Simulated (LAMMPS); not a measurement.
Quenches with several potentials: a melt of Cu (fcc) with 25 % of Cu sites Ni, cooled from 2030 K to 300 K at 1e+12 K/s, at zero pressure.

The levels:
- EAM-type CuNi.eam.alloy: classical MD, pair style eam/alloy, file CuNi.eam.alloy (LAMMPS); Onat and Durukanoglu, J Phys Cond Matt, 26, 035404 (2014)
- EAM-type smf7: classical MD, pair style eam, the elements' _smf7.eam files (smf7) (LAMMPS); Foiles, Phys Rev B 32, 7685 (1985)
- EAM-type universal-3 set of Foiles, Baskes and Daw: classical MD, pair style eam, the elements' _u3.eam files (universal-3 set of Foiles, Baskes and Daw) (LAMMPS); Foiles et al, Phys Rev B, 33, 7983 (1986)

| potential | state | density | coordination number of Cu by Ni | most common Cu-Ni-Ni angle | energy above the crystal | rough cost (ms per atom and simulated ps) |
|---|---|---|---|---|---|---|
| EAM-type CuNi.eam.alloy | at most partly crystallised, much disorder left (g(r) falls only to 0.30 after its first peak, against 0.04 for smf7 and 0.09 for universal-3) | 8.53 g/cm³ (one sample) | 3.15 (counted to 3.22 Å) | at the 3° bin centred on 58.5°, after smoothing over three bins (mean of all 97°) | 0.058 eV/atom | 0.3 to 1 |
| EAM-type smf7 | crystallised | 8.59 g/cm³ (one sample) | 2.81 (counted to 3.10 Å) | at the 3° bin centred on 61.5°, after smoothing over three bins (mean of all 99°) | - | 0.3 to 1 |
| EAM-type universal-3 set of Foiles, Baskes and Daw | crystallised | 8.75 g/cm³ (one sample) | 2.99 (counted to 3.10 Å) | - | 0.020 eV/atom | 1 to 3 |

Costs are rough: whole-run CPU time with set-up and analysis, from shared machines, in bands a factor of about three wide.

Caution: the cell keeps the atom count and shape of the starting crystal, which eases freezing.
